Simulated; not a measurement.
Checking a run of the unnamed code on Zr3O (R-3c, 8 atoms in the cell). The aim is a self-consistent single point with DFT, PBEsol, plane waves, default PAW files made with PBE.

Cell that was meant: a = 6.1349 Å, b = 6.1349 Å, c = 6.1349 Å, α = 54.88°, β = 54.88°, γ = 54.88°.

Part of the input:

```yaml
# Zr3O
crystal:
  lattice:
    - [1.496151, 0.863803, 2.748612]
    - [-1.496151, 0.863803, 2.748612]
    - [0.000000, -1.727606, 2.748612]
  atoms:
    - { symbol: Zr, position: [0.591510, 0.908490, 0.250000] }
    - { symbol: Zr, position: [0.408490, 0.091510, 0.750000] }
```

Output, abridged:

```
WARN dft: RAYON_NUM_THREADS=1 ignored (pool sized by the plan → 1); use --threads N
Pseudopotentials: kind: paw
   [... lines left out ...]
PAW frozen core: O, regenerated for the run's functional, and the local potential with it
Initial density: superposition of atomic densities (neutral atoms: chi_scale 0, normalization atom), corrected by the library's trained network
Initial wavefunctions: pseudopotential atomic-orbital guess
Eigensolver: davidson
Functional: x = pbesol(κ = 0.804, μ = 0.12345679012345678), c = pbesol(β = 0.046)
SCF iter   1: F=—  HF=-25095.396960 eV  |F-HF|=—  |Δ(HF+E_count)|=         —  Δρ=1.28e0  dr2=1.42e2  ethr=1.77e-3  ⟨swp⟩=14.5  Hψ=14964  notcnv=0  defer=16
all-band conjugate gradients solve this SCF's bands
preconditioner: auto → LDOS
SCF iter   2: F=—  HF=-25142.410809 eV  |F-HF|=—  |Δ(HF+E_count)|=    4.70e1  S|Δr|=    0.00e0  Δρ=6.99e-1  dr2=6.84e1  ethr=1.77e-3  ⟨swp⟩=8.5  Hψ=9853  notcnv=0  defer=122
   [... lines left out ...]
SCF iter   7: F=—  HF=-25110.517130 eV  |F-HF|=—  |Δ(HF+E_count)|=   1.64e-4  S|Δr|=    0.00e0  Δρ=2.11e-4  dr2=1.97e-6  ethr=6.84e-7  ⟨swp⟩=2.1  Hψ=3902  notcnv=0  defer=102
SCF iter   8: F=—  HF=-25110.517123 eV  |F-HF|=—  |Δ(HF+E_count)|=   6.53e-6  S|Δr|=    0.00e0  Δρ=2.26e-5  dr2=2.60e-8  ethr=1.19e-10  ⟨swp⟩=20.1  Hψ=15409  notcnv=0
SCF iter   9: F=-25110.517123 eV  HF=-25110.517123 eV  |F-HF|=3.46e-9  |Δ(HF+E_count)|=   1.33e-8  S|Δr|=    0.00e0  Δρ=7.08e-6  dr2=3.92e-9  ethr=3.10e-11  ⟨swp⟩=3.1  Hψ=8761  notcnv=0
SCF 1 converged in 9 iterations: F = -25110.517123 eV  dr2 = 3.92e-9
Stability not checked (fill_not_monotonic)
Free energy (F): -25110.517123 eV
Internal energy: -25110.516802 eV  (E = F + TS)
E sigma→0 (E₀):  -25110.517016 eV
Entropy (-TS):   -0.000321 eV (-0.040 meV/atom)
Fermi energy:    99.228507 eV
--- Forces (eV/Å), atoms counted from 1 ---
  atom   1  Zr   -91.10102892    -0.00000000    -0.00000000
  atom   2  Zr    91.10102892    -0.00000000     0.00000000
  atom   3  Zr    45.55051446   -78.89580535     0.00000000
   [... lines left out ...]
  atom   8  O      0.00000000     0.00000000    -0.00000000
--- Stress (GPa, compression-positive) ---
    11036.509090       0.000000      -0.000000
        0.000000   11036.509090      -0.000000
       -0.000000      -0.000000   11333.248662
  P = ⅓ Tr σ = 11135.4223 GPa (111354.223 kbar)
  The stress holds the Pulay correction. Without it, at fixed plane waves, as pw.x and ABINIT print it: P = 11116.5759 GPa
```

**Question.** Is anything amiss in this input, and did it matter?

**Answer.** The run is not sound. The fault is this: lattice multiplied by the bohr radius once too often. Bohr and ångström differ by a factor of 1.89; the cell that the program reads is then far too large or far too small. To fix it, give the lengths in the unit that the key or card expects. The run converged in 9 iterations without an error; against the sound input the free energy rises by 98.7 eV/atom, the pressure goes from -4.33 to 11140 GPa and the largest force goes from 0.082 to 91.10 eV/Å.

An input that runs soundly differs in these lines (not the only fix; some lines may just follow from the change or write a value another way):
```diff
-    - [1.496151, 0.863803, 2.748612]
-    - [-1.496151, 0.863803, 2.748612]
-    - [0.000000, -1.727606, 2.748612]
+    - [2.827315, 1.632351, 5.194123]
+    - [-2.827315, 1.632351, 5.194123]
+    - [0.000000, -3.264702, 5.194123]
```

With that input, the run converged in 7 iterations: free energy E − TS (on the zero of these files) -25900.1434 eV; Fermi level (on the code's own zero) 14.63 eV; pressure -4.33 GPa; largest force (vector length) 0.082 eV/Å (DFT, PBEsol, plane waves, default PAW files made with PBE).

On the sound input: the starting cell comes from a database of computed structures (which also holds hypothetical and non-ambient phases and stackings), without a prior relaxation at this level. With a pressure of about -4 GPa the cell is away from its equilibrium volume at this level. The unnamed code's pressure includes its estimate of the finite-basis (Pulay) stress.
